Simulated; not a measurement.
A self-consistent single point of CdSe (P6_3mc, 4 atoms in the cell) with the unnamed code.

Method of the run: HSE06, default PAW files made with PBE (plane waves; the unnamed code).

```
CELL_PARAMETERS angstrom
      4.40215     0.00000     0.00000
     -2.20108     3.81238     0.00000
      0.00000     0.00000     7.18130
ATOMIC_POSITIONS crystal
  Cd 0.66667 0.33333 0.49995
  Cd 0.33333 0.66667 0.99995
  Se 0.66667 0.33333 0.87591
  Se 0.33333 0.66667 0.37591
```

Reference input (self-consistent single point, DFT, HSE06, plane waves, default PAW files made with PBE): basis.ecutwfc = 420 eV; kpoints.mp_grid.grid = 5 5 2; hamiltonian.xc = hse06; hamiltonian.pseudopotentials = {kind: paw} (the program's default PAW files); scf.occupations.method = fixed. This run's input differs from it in these lines:

Unnamed-code input:
```diff
@@ -14,3 +14,3 @@
 kpoints:
-  mp_grid: { grid: [5, 5, 2] }
+  mp_grid: { grid: [3, 3, 2] }
 hamiltonian:
```

Output, abridged:

```
   [... inner SCF lines left out ...]
SCF 1 stopped early in 4 iterations: F = -27449.389028 eV  dr2 = 4.01e-6
Functional: x = pbe(κ = 0.804, μ = 0.2195149727645171) + 0.25 (exact − pbe) at short range (hse, ω = 0.20786987370883472 Å⁻¹), c = pbe(β = 0.06672455060314922); HSE06 as pw.x's `hse` composes it (authors' and Libxc's form: `xc: wpbeh`)
Exchange kernel: α = 0.2500, screened, ω = 0.2079 Å⁻¹, Wigner–Seitz truncation, v(0) = 1002.4718 eV·Å³, q-mesh 3×3×2, nearest image of the exchange supercell L = 13.21 Å, pair-density grid 20×20×32, without the augmentation charges, whose exchange [...]
SCF 2 stopped early in 7 iterations: F = -27460.089063 eV  dr2 = 1.44e-6
hybrid outer 1: dexx = +2.045e-2 eV, tail = 1.26e-4 eV
Exchange kernel: α = 0.2500, screened, ω = 0.2079 Å⁻¹, Wigner–Seitz truncation, v(0) = 1002.4718 eV·Å³, q-mesh 3×3×2, nearest image of the exchange supercell L = 13.21 Å, pair-density grid 20×20×32, without the augmentation charges, whose exchange [...]
SCF 3 converged in 5 iterations: F = -27460.089531 eV  dr2 = 5.13e-10
hybrid outer 2: dexx = +8.995e-7 eV, tail = 6.01e-8 eV, Δε = 3.45e-3 eV (about 1.17e-4 eV left of the loop's levels), ΔF = 1.75e-3 eV/Å (tail 8.54e-4)
hybrid SCF converged: 2 outer / 12 inner (+4 warm-up), last move |dexx| = 9.00e-7 eV, tail = 6.01e-8 eV
Stability not checked (fock_operator)
Free energy (F): -27460.089531 eV
Frozen-core exchange: fock
Internal energy: -27460.089531 eV  (E = F + TS)
E sigma→0 (E₀):  -27460.089531 eV
Fermi energy:    5.974154 eV
--- Forces (eV/Å), atoms counted from 1 ---
  atom   1  Cd     0.00000000     0.00000000     0.04296826
  atom   2  Cd     0.00000000    -0.00000000     0.04296826
  atom   3  Se    -0.00000000     0.00000000    -0.04302758
  atom   4  Se    -0.00000000    -0.00000000    -0.04302758
--- Stress (GPa, compression-positive) ---
       -1.159509       0.000000       0.000000
        0.000000      -1.159509      -0.000000
        0.000000      -0.000000      -2.018459
  P = ⅓ Tr σ = -1.4458 GPa (-14.458 kbar)
  The stress holds the Pulay correction. Without it, at fixed plane waves, as pw.x and ABINIT print it: P = -1.5408 GPa
```

The run converged, with 16 iterations in all over 3 SCF loops. Against the reference run the free energy goes up by 38.2 meV/atom, the pressure goes from -1.76 to -1.45 GPa, the largest force goes from 0.003 to 0.043 eV/Å and the gap on the mesh goes from 1.436 to 1.465 eV.

The starting cell comes from a database of computed structures (which also holds hypothetical and non-ambient phases and stackings), without a prior relaxation at this level. Its lattice was rescaled by a random factor within 2.5 % of one. The unnamed code's pressure includes its estimate of the finite-basis (Pulay) stress.

Cost on one core of a shared machine: roughly 40 s.
